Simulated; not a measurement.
```
CELL_PARAMETERS angstrom
      2.55452     0.00000     0.00000
     -1.27726     2.21228     0.00000
      0.00000     0.00000     4.22456
ATOMIC_POSITIONS crystal
  B  0.00000 0.00000 0.00019
  N  0.00000 0.00000 0.37481
  B  0.66667 0.33333 0.50019
  N  0.66667 0.33333 0.87481
```

Computed with PBE (plane waves to 420 eV, PAW). Spin–orbit coupling is left out; PBE gaps are too small against experiment. Its k-point mesh 9×9×5, Fermi–Dirac width 0.01 eV.

Task: Which polytype is this, and how does it compare with the cubic form?

Result: BN 2H (hh), stacking AC, hexagonality 100 %, space group P6_3mc (a stacking that need not occur in nature); +17.2 meV/atom against 3C, layer spacing over a = 0.8269 (ideal 0.8165), PBE gap 5.23 eV.
